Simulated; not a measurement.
Subject: the energy of one form of InP over another. The value is E(A) − E(B), in meV per atom.

A: InP (wurtzite, P6₃mc), 4 atoms in the cell; this is a structure built by hand that this text hasn't matched to a measured one, k-point mesh 12×12×6 on the run's own vectors.
```
CELL_PARAMETERS angstrom
      4.20655     0.00000     0.00000
     -2.10328     3.64298     0.00000
      0.00000     0.00000     6.90369
ATOMIC_POSITIONS crystal
  In 0.33333 0.66667 0.00014
  P  0.33333 0.66667 0.37486
  In 0.66667 0.33333 0.50014
  P  0.66667 0.33333 0.87486
```

B: InP (4H polytype, P6₃mc), 8 atoms in the cell; this is a structure built by hand that this text hasn't matched to a measured one, k-point mesh 12×12×4 on the run's own vectors.
```yaml
crystal:
  lattice:
    - [4.21014, 0.00000, 0.00000]
    - [-2.10507, 3.64609, 0.00000]
    - [0.00000, 0.00000, 13.78422]
  atoms:
    - { symbol: In, position: [0.66667, 0.33333, 0.99998] }
    - { symbol: P, position: [0.66667, 0.33333, 0.18774] }
    - { symbol: In, position: [0.00000, 0.00000, 0.25008] }
    - { symbol: P, position: [0.00000, 0.00000, 0.43721] }
    - { symbol: In, position: [0.33333, 0.66667, 0.49998] }
    - { symbol: P, position: [0.33333, 0.66667, 0.68774] }
    - { symbol: In, position: [0.00000, 0.00000, 0.75008] }
    - { symbol: P, position: [0.00000, 0.00000, 0.93721] }
```

Plane-wave PAW calculations with the program, its default PAW set, cutoff 420 eV, 500 eV for r2SCAN. The structures are at rest with PBE; other levels are single points on them. HSE06 runs on coarser k-point meshes, mended by the PBE difference between the two meshes. Neutral cells; Fermi-Dirac smearing of at most 0.05 eV in the solids, energies taken to zero width. The lattices are those relaxed with PBE, so at other levels the solids can be strained, which adds to the spread. A dispersion term (D3(BJ), or D4 for r2SCAN) was computed beside these levels and is taken off wherever the name lacks it. No zero-point or thermal terms. The structures are the rest points that the relaxations reached, not proven lowest. The runs are scalar-relativistic, without spin-orbit coupling.

What value does r2SCAN give?

3 meV/atom for A less B: B is slightly lower, a small gap as is usual between stacking polytypes.

List the value at the remaining levels and say how far they part.


```json
[
 {"Level": "PBE", "value (meV/atom)": "3", "less r2SCAN": "0"},
 {"Level": "HSE06", "value (meV/atom)": "2", "less r2SCAN": "-1"}
]
```

The levels shown span only 1 meV/atom, too little to tell them apart.
